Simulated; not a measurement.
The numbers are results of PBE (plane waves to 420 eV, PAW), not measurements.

Planar average of the electrostatic potential across the slab, in eV from the Fermi level, for the (210) surface of zinc-blende HgTe in its 1x1 cell (cut with top plane Hg, bottom plane Hg), relaxed from an ideal cut (the real face may reconstruct), outermost plane spacing 0.74 Å in the ideal cut (one of several cuts of this face), with 1 Hg a cell over the bulk's ratio (in the relaxation Te ended outermost):

```tsv
z (Å)	V (eV)
4.08	4.20
4.38	4.20
4.67	4.20
4.96	4.20
5.25	4.20
5.54	4.19
5.83	4.18
6.12	4.17
6.42	4.13
6.71	4.04
7.00	3.84
7.29	3.41
7.58	2.37
7.88	0.73
8.17	-0.08
8.46	-0.15
8.75	-0.63
9.04	-1.22
9.33	-1.56
9.62	-1.65
9.92	-1.56
10.21	-2.05
10.50	-3.05
10.79	-3.23
11.08	-2.53
11.38	-1.20
11.67	0.17
11.96	-0.10
12.25	-1.70
12.54	-2.65
12.83	-1.66
13.12	-0.37
13.42	-0.51
13.71	-1.66
14.00	-2.36
14.29	-1.66
14.58	-0.51
14.88	-0.37
15.17	-1.66
15.46	-2.65
15.75	-1.70
16.04	-0.10
16.33	0.17
16.62	-1.20
16.92	-2.53
17.21	-3.23
17.50	-3.05
17.79	-2.05
18.08	-1.56
18.38	-1.65
18.67	-1.56
18.96	-1.22
19.25	-0.63
19.54	-0.15
19.83	-0.08
20.12	0.73
20.42	2.37
20.71	3.41
21.00	3.84
21.29	4.04
21.58	4.13
21.88	4.17
22.17	4.18
22.46	4.19
22.75	4.20
23.04	4.20
23.33	4.20
23.62	4.20
23.92	4.20
```

Set-up: 17 atoms, Hg9Te8, 11.9 Å thick at the start; mesh 4x4x1; 0.025 eV smearing; dipole correction on; all atoms relaxed; start symmetry kept, larger cells not searched; no spin (no spin-polarised run to compare, though such a face may carry moments), no spin-orbit, no U. The slab shows no gap over 0.04 eV on its mesh.

The vacuum level lies 4.20 eV above the Fermi level over the top face and 4.20 eV above it under the bottom face.
